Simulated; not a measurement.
N on the 1x1 (111) surface of rock-salt TiN (cut with top plane Ti), one in a 1x1 cell, energies for each (7.8 Å²). Energies are against ½ N2(g), without zero-point or thermal terms; each row is named by its start.

Host crystal: rock-salt TiN, a metal or without a clear band gap (PBE).

The numbers are results of PBE (plane waves to 420 eV, PAW), not measurements.

Model: 8 atoms a cell with the adsorbate, on a slab 7.2 Å thick at the start (thin: gaps and levels are the slab's own), 10x10x1 mesh, Fermi-Dirac 0.1 eV, dipole correction, 3 atoms held, the rest relaxed; each run with such symmetry as its start has; spin where the adsorbate may keep a moment, no spin-orbit, no U, no dispersion correction.

A negative adsorption energy means that the adsorbate is more stable on the surface than in its reference. Starts that drift may end in the same place. Heights count from the host atoms within 0.3 Å of the top one.

```csv
starting site,E_ads (eV),height (Å),nearest host atom (Å),bonded to,Δ work function (eV),lateral drift (Å),moment (μB)
top Ti,2.17,1.75,Ti 1.75,Ti,3.79,0.0,0.4
over N at depth 1.1 Å,-1.16,0.85,Ti 1.93,3 Ti,1.94,0.0,–
hollow Ti-Ti-Ti over Ti at depth 2.3 Å,-1.76,0.77,Ti 1.90,3 Ti,1.96,0.0,–
bridge Ti-Ti (span 3.0 Å),-1.76,0.77,Ti 1.90,3 Ti,1.95,0.9,–
```
